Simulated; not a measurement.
## Worked sum: formation energy of the neutral C_Si + Si_C in SiC (4H, P6₃mc)

Consider the formation energy of the neutral C_Si + Si_C in SiC (4H, P6₃mc). Reaction: 64 SiC (4H) → cell A.

A: a supercell of 128 sites of SiC (4H, P6₃mc) with C on a Si site (3 C at 1.65–1.67 Å and 1 Si at 1.86 Å); Si on a C site (1 C at 1.86 Å and 3 Si at 2.20 Å); the closest two of these centres are 1.9 Å apart; spin state with PBE: run without spin.

Method: PAW, neutral cells at 0 K with nuclei at rest, on structures from PBE. The program runs with its default PAW set. Larger cells are relaxed from a start prepared with the learned potential CHGNet till forces fall under 0.03 eV/Å, which some starts already meet. A dispersion term (D3(BJ), or D4 for r2SCAN) was computed beside these levels and is taken off wherever the name lacks it. Space groups of crystals are read within 0.01 Å. Mesh and cell size may move defect energies by 0.1 eV or more. Cell A has symmetry Cm within 0.02 Å and got no random move, so less symmetric positions, which may lie lower, weren't tried.

Total energies of the cells in eV, at zero smearing width. They compare only within one column; the weights balance every element.

```
cell                atoms  weight           PBE
------------------  -----  ------  ------------
A: SiC:C_Si + Si_C    128      +1  -56772.93439
SiC (4H)              128      −1  -56778.29999
```

PBE: (-56772.93439) − (-56778.29999) = 5.366 eV.
